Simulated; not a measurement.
Base system: Na$_{3}$Sb (space group P6_3/mmc, No. 194).

```
CELL_PARAMETERS angstrom
      5.31225     0.00000     0.00000
     -2.65612     4.60054     0.00000
      0.00000     0.00000     9.45285
ATOMIC_POSITIONS crystal
  Sb 0.33333 0.66667 0.25000
  Sb 0.66667 0.33333 0.75000
  Na 0.00000 0.00000 0.25000
  Na 0.00000 0.00000 0.75000
  Na 0.33333 0.66667 0.58243
  Na 0.66667 0.33333 0.08243
  Na 0.33333 0.66667 0.91757
  Na 0.66667 0.33333 0.41757
```

Cartesian axes are those of the cell as printed.

All numbers come from PBEsol, without spin-orbit coupling.

One thing is altered: the cell is compressed by 0.75 % along x with no lateral relaxation, atoms relaxed at fixed cell.

Problem. Predict the stress tensor and what it implies for the stiffness.

Solution. Stress of the strained cell less that of the base (GPa, compression positive):
```
   0.33    0.00    0.00
   0.00    0.12    0.00
   0.00    0.00    0.04
```

Then −Δσ_ii/ε with ε = -0.0075 gives relaxed-ion elastic constants: C11 ≈ 44 GPa.

Stability against distortions was not tested.
